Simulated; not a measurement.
Pressure series in AlAs

The parent structure is AlAs in the wurtzite structure (space group P6_3mc, No. 186; a = 4.041 Å, c = 6.643 Å; a model cell, its experimental status unchecked).

Cell and atoms are relaxed at each pressure.

The values are results of PBE (PAW, without spin-orbit coupling), earlier PAW set, not measurements.

Computed cases, in order: pressure −2 GPa; pressure −1 GPa; 0 GPa (base); pressure 1.8 GPa; pressure 4.2 GPa; pressure 9 GPa; pressure 18 GPa; pressure 30 GPa; pressure 45 GPa; pressure 60 GPa.

Task: Between which two neighbouring cases does the gap turn between direct and indirect?

Result: Between 0 GPa (base) (1.70 eV, direct at Γ) and pressure 1.8 GPa (1.72 eV, indirect, Γ → L–M (20 % along)). The whole series: pressure −2 GPa: 1.55 eV, direct at Γ; pressure −1 GPa: 1.65 eV, direct at Γ; 0 GPa (base): 1.70 eV, direct at Γ; pressure 1.8 GPa: 1.72 eV, indirect, Γ → L–M (20 % along); pressure 4.2 GPa: 1.74 eV, indirect, Γ → M; pressure 9 GPa: 1.70 eV, indirect, Γ → M; pressure 18 GPa: 1.63 eV, indirect, Γ → M; pressure 30 GPa: 1.47 eV, indirect, Γ → K; pressure 45 GPa: 1.13 eV, indirect, Γ → K; pressure 60 GPa: 0.75 eV, indirect, Γ → K.

Load acts through the strain it causes; cell and atoms are relaxed under it. Whether these cells are dynamically stable was not tested. Competing high-pressure phases were not computed. This is not the structure that AlAs has at room temperature and ambient pressure.
